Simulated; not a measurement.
Faces of fcc Au, relaxed in 1x1 cells (a = 4.157 Å):

Method: PBE (plane waves to 420 eV, PAW).

```tsv
face	γ (J/m²)
(100)	0.88
(110)	0.91
(111)	0.69
(210)	0.92
(211)	0.82
(221)	0.79
(310)	0.92
(311)	0.88
(320)	0.93
(331)	0.84
(332)	0.75
```

Problem. In the Wulff construction from these faces alone, which appear on the equilibrium crystal, and with what shares of the area?

Solution. (111) 64 %, (332) 15 %, (211) 13 %, (100) 9 %. Cut off by their neighbours: (110), (210), (221), (310), (311), (320), (331). (221) misses by under 0.01 J/m². (310) misses by under 0.01 J/m². (311) misses by under 0.01 J/m². The area-weighted mean is 0.73 J/m².
